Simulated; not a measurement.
Consider Zn vacancy in ZnF2 (P4_2/mnm), charge state -2. These are PBE, PAW (plane waves to 420 eV) values and carry that method's errors.

Settings: 72 host sites, the relaxed PBE lattice, the Γ point alone, smearing 0.01 eV, spin-restricted, no image-charge correction. Energies are static. The charge state is imposed; whether it is stable for some Fermi level was not computed. Forms of the defect that were not tried may lie lower.

Barriers: single points on a 2×2×2 k-point mesh shifted by half a step at the bands' geometries.

The step: a nearby Zn atom hops onto the vacant site; the atom moves 3.01 Å along (0.00, 0.00, -0.95) of the unit cell; the moving atom starts with neighbours 2 F at 1.96, 2 F at 2.11, 2 F at 2.13 Å and ends with 2 F at 1.96, 2 F at 2.11, 2 F at 2.13 Å.

**Question.** Estimate the migration barrier of this step that PBE, PAW returns for this input.

**Answer.** 0.88 eV, the same both ways. At the saddle the moving atom has neighbours 2 F at 1.84, F at 1.94, F at 2.30 Å. The saddle point's order was not checked, and it lies on a symmetry element of the cell, where a band can be held.
